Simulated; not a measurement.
Take Pb in the fcc (Cu type) structure (space group Fm-3m, No. 225; a = 5.0339 Å) as the base. Axes: x, y, z lie along the cube axes.

The values are results of PBE/PAW, without spin-orbit coupling, not measurements.

Strains are applied to the cell and any free atomic positions relax; under biaxial strain the out-of-plane vector relaxes too.

One change was made to it. Results:

The pressure (mean of the normal stresses, compression positive) goes from zero to 0.3 GPa; the energy rises by 0.7 meV/atom; the shortest interatomic distance shrinks by 0.029 Å (3.560 Å → 3.531 Å).

Task: Which of these changes matches the shifts?
A. uniaxial strain ε_zz = −2.18 %
B. isotropic strain −2.95 %
C. biaxial strain −0.81 %, plane normal [110], relaxed out of plane

Result: C, biaxial strain −0.81 %, plane normal [110], relaxed out of plane. For comparison, the energy relative to the base in the other runs: uniaxial strain ε_zz = −2.18 % gives +2.5 meV/atom; isotropic strain −2.95 % gives +36 meV/atom.

Without a gap, meshes like the base's 16×16×16 leave anisotropic stresses uncertain by several tenths of a GPa, and small strain energies with them. Stability against distortions was not tested.
